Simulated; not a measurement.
## Converging the plane-wave cutoff: MoTe2 (P3m1, 6 atoms in the cell)

```yaml
crystal:
  lattice:
    - [1.76528, -3.05755, 0.00000]
    - [1.76528, 3.05755, 0.00000]
    - [0.00000, 0.00000, 14.00188]
  atoms:
    - { symbol: Te, position: [0.33333, 0.66667, 0.88257] }
    - { symbol: Te, position: [0.66667, 0.33333, 0.37900] }
    - { symbol: Te, position: [0.66667, 0.33333, 0.12100] }
    - { symbol: Te, position: [0.33333, 0.66667, 0.62100] }
    - { symbol: Mo, position: [0.33333, 0.66667, 0.25000] }
    - { symbol: Mo, position: [0.66667, 0.33333, 0.75000] }
```

Computed with LDA (PW92), default PAW files made with PBE (plane waves).

Base settings: basis.ecutwfc = 30.9 Ry; kpoints.mp_grid.grid = 7 7 1; hamiltonian.xc = lda; hamiltonian.pseudopotentials = {kind: paw} (the program's default PAW files); scf.occupations.method = fermi_dirac; scf.occupations.width = 0.0007 Ry.

The second cell is the first with its lattice scaled by 0.98.

The mesh stays at the base's, so the ladder's end is converged at best in this setting alone.

The first pressure column holds the program's estimate of the finite-basis (Pulay) stress, which hides part of the cutoff error; the other is without it.

Only quantities that move along the ladder and can be compared are tabulated.

The count of work is k-points × plane waves × bands × iterations; it is no time. 

The starting cell has typed, rounded lattice constants, without a prior relaxation at this level. Its lattice was rescaled by up to half a per cent. One atom was moved a little off its site on purpose. Spin polarisation is off. In the base run, with a pressure of about -4 GPa the cell is away from its equilibrium volume at this level.

Steps (basis.ecutwfc): 10.7 Ry; 12.5 Ry; 14 Ry; 15.4 Ry; 16.9 Ry; 18.4 Ry; 21.7 Ry; 24.6 Ry; 27.9 Ry; 30.9 Ry; 33.8 Ry; 37.1 Ry; 41.5 Ry; 46.3 Ry; 54 Ry; 61.7 Ry; 74.2 Ry.

### Question
What is the coarsest basis.ecutwfc that holds the free energy within 1 meV/atom of the last step, with all finer ones?

### Answer
33.8 Ry, at 0.31 of the last step's count of work; the step before is off by 1.3 meV/atom.

### Question
What is the coarsest basis.ecutwfc that holds the forces within 0.01 eV/Å of the last step, with all finer ones?

### Answer
24.6 Ry, at 0.19 of the last step's count of work; the step before is off by 0.019 eV/Å.

### Question
What is the coarsest basis.ecutwfc that holds the pressure within 0.2 GPa of the last step, with all finer ones?

### Answer
21.7 Ry, at 0.16 of the last step's count of work; the step before is off by 0.55 GPa.

| basis.ecutwfc | free energy less the last step's (meV/atom) | energy of the compressed cell less the first (meV/atom) | pressure (GPa) | pressure without the Pulay estimate (GPa) | largest difference of a force vector from the last step's (eV/Å) | count of work / last |
|---|---|---|---|---|---|---|
| 10.7 Ry | 47413.56 | -28.48 | 1.58 | -1051.75 | 1.971 | 0.069 |
| 12.5 Ry | 19185.48 | -167.39 | -12.84 | -529.44 | 1.678 | 0.077 |
| 14 Ry | 8943.28 | -221.72 | -10.28 | -289.31 | 0.723 | 0.088 |
| 15.4 Ry | 4132.33 | 24.44 | -6.08 | -155.19 | 0.548 | 0.10 |
| 16.9 Ry | 1790.51 | -1.23 | -4.80 | -79.43 | 0.068 | 0.11 |
| 18.4 Ry | 727.16 | -11.58 | -3.78 | -39.53 | 0.110 | 0.13 |
| 21.7 Ry | 73.51 | -9.92 | -4.28 | -9.34 | 0.019 | 0.16 |
| 24.6 Ry | 8.19 | -12.30 | -4.33 | -4.93 | 0.001 | 0.19 |
| 27.9 Ry | 2.14 | -12.23 | -4.32 | -4.37 | 0.001 | 0.23 |
| 30.9 Ry | 1.26 | -12.26 | -4.32 | -4.36 | 0.001 | 0.27 |
| 33.8 Ry | 0.63 | -12.28 | -4.33 | -4.35 | 0.001 | 0.31 |
| 37.1 Ry | 0.37 | -12.31 | -4.33 | -4.33 | 0.000 | 0.36 |
| 41.5 Ry | 0.27 | -12.33 | -4.33 | -4.33 | 0.000 | 0.42 |
| 46.3 Ry | 0.14 | -12.33 | -4.33 | -4.33 | 0.000 | 0.50 |
| 54 Ry | 0.08 | -12.33 | -4.33 | -4.33 | 0.000 | 0.62 |
| 61.7 Ry | 0.03 | -12.33 | -4.33 | -4.33 | 0.000 | 0.76 |
| 74.2 Ry | 0.00 | -12.34 | -4.33 | -4.33 | 0.000 | 1.0 |

The energy difference between the two cells stays within 1 meV/atom of the last step's from 24.6 Ry on, the total only from 33.8 Ry on: much of the error is common to both cells and cancels.

At the lowest cutoff the pressure without the Pulay estimate lies 1050 GPa under the last step's, the usual sign of Pulay stress in an incomplete plane-wave basis.

Keys are those of the program.
